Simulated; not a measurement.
Start from GaP in the zinc blende structure (space group F-43m, No. 216; a = 5.391 Å). Axes: x, y, z lie along the cube axes.

Method: LDA, PAW, 420 eV (without spin-orbit coupling).

The change: tensile biaxial strain of 0.50 % in the plane normal to [001], as in epitaxy on a mismatched substrate; the out-of-plane cell vector and the atoms relax.

Question: Estimate the effect on the hole mass and energy relative to the base.

Answer: In the base three valence bands meet at Γ, with hole masses of 0.11, 0.36 and 0.36 mₑ along each cube axis. The strain splits them, and the topmost band then has a hole mass of 0.11 mₑ out of plane and 0.35 mₑ in plane; the energy goes up by 0.5 meV/atom.

Effective masses come from finite differences of ±0.01 Å⁻¹. Spin-orbit coupling, left out here, also splits and mixes these bands and would change the hole masses. Whether these cells are dynamically stable was not tested.
